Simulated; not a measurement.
Functionals compared on a constructed model of the (111) surface of fcc Ni, ferromagnetic, a pseudomorphic layer of Cr in the host's stacking (bottom of the slab: a bare face, its two planes held), in the program (plane waves, PAW). The structure was relaxed with PBE; the other rows are single points on it. Cutoff 420 eV.

Set-up: 7 atoms, 12.5 Å thick at the start; mesh 17x17x1; 0.1 eV smearing; dipole correction on; 2 atoms held, the rest relaxed; held to the start's symmetry, so lower structures may exist; spin-polarised, started with the Cr moment (3 μB) parallel to nickel's and ending with about 3.1 μB a cell, nearly all on Ni, as the Cr layer all but lost its moment (about -0.06 μB), so a state with a larger Cr moment may lie lower; orders that need a larger cell were not tried, no spin-orbit, no U. In PBE it is, or lies within 0.01 eV a 1x1 cell of, the lowest of the 2 structures of its composition computed so far; larger cells were not tried. These notes are the PBE run's.

```json
[
 {"functional": "PBE", "work function of the top face (eV)": "5.44", "magnetic moment of the cell (μB)": "3.08", "rough cost of the single point": "–"},
 {"functional": "RPBE", "work function of the top face (eV)": "5.31", "magnetic moment of the cell (μB)": "3.12", "rough cost of the single point": "roughly 2.3 core-minutes"}
]
```

The program is a code for electronic structure.
